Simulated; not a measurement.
Start from InN in the zinc blende structure (space group F-43m, No. 216; a = 4.987 Å).

The change: Ga takes the place of In on all its sites; the structure is relaxed again.

Levels (PAW): PBEsol (420 eV, spin-orbit coupling left out); PBEsol+SOC (420 eV, with spin-orbit coupling).

The geometry is relaxed with PBEsol.

| Item | Value |
|---|---|
| PBEsol lowest conduction level above the VBM at special points | Γ 1.70 eV; X 3.22 eV; L 4.59 eV; U 4.88 eV |
| PBEsol electron mass | 0.15 mₑ (at Γ) |
| PBEsol valence-band top at Γ | 0.00, 0.00, 0.00 eV |

**Question.** How does going to PBEsol+SOC change the lowest conduction level above the VBM at special points, electron mass, valence-band top at Γ and hole mass?

**Answer.** The lowest conduction level above the VBM at special points is still Γ 1.70 eV; X 3.22 eV; L 4.59 eV; U 4.88 eV; the electron mass is still 0.15 mₑ (at Γ); the valence-band top at Γ (three highest Kramers pairs, from the VBM) goes from 0.00, 0.00, 0.00 eV to 0.00, 0.00, -0.01 eV; the hole mass (degenerate bands, along [100]) amounts to 0.23, 0.90 mₑ (at Γ). The threefold valence maximum splits by Δso ≈ 12 meV.

Single points use the geometry relaxed with PBEsol. The spin-orbit shifts are approximate. The levels and masses belong to the bands next to the band gap. Effective masses come from finite differences of ±0.01 Å⁻¹. No phonon test of stability was made. The runs without spin-orbit coupling are not spin-polarised. This is not the structure that GaN has at room temperature and ambient pressure. This is not the structure that InN has at room temperature and ambient pressure.
